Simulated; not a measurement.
Start of a relaxation of GaSe on GaSe (facing atoms over hollows or bridges):

```
CELL_PARAMETERS angstrom
      3.77091     0.00000     0.00000
     -1.88546     3.26571     0.00000
      0.00000     0.00000    30.70000
ATOMIC_POSITIONS crystal
  Se 0.66667 0.33333 0.29316
  Ga 0.33333 0.66667 0.33127
  Ga 0.33333 0.66667 0.41140
  Se 0.66667 0.33333 0.44951
  Se 0.33333 0.66667 0.55049
  Ga 0.66667 0.33333 0.58860
  Ga 0.66667 0.33333 0.66873
  Se 0.33333 0.66667 0.70684
```

Computed with PBE (plane waves to 420 eV, PAW). No spin–orbit coupling. Its k-point mesh 9×9×1, Fermi–Dirac width 0.01 eV. A dipole correction is on.

Without a dispersion term the force test is met over a range of spacings. Held fixed: the whole cell; free forces relaxed under 0.012 eV/Å.

Question: What does it relax into, and how much energy is released?

Answer: The energy falls by 0.073 eV, and the end has space group P-3m1, which the start had and the run cannot lower; the largest move of an atom within the cell is 0.666 Å (Se8).

```
CELL_PARAMETERS angstrom
      3.77091     0.00000     0.00000
     -1.88546     3.26571     0.00000
      0.00000     0.00000    30.70000
ATOMIC_POSITIONS crystal
  Se 0.66667 0.33333 0.27146
  Ga 0.33333 0.66667 0.31027
  Ga 0.33333 0.66667 0.39061
  Se 0.66667 0.33333 0.42943
  Se 0.33333 0.66667 0.57057
  Ga 0.66667 0.33333 0.60939
  Ga 0.66667 0.33333 0.68972
  Se 0.33333 0.66667 0.72854
```
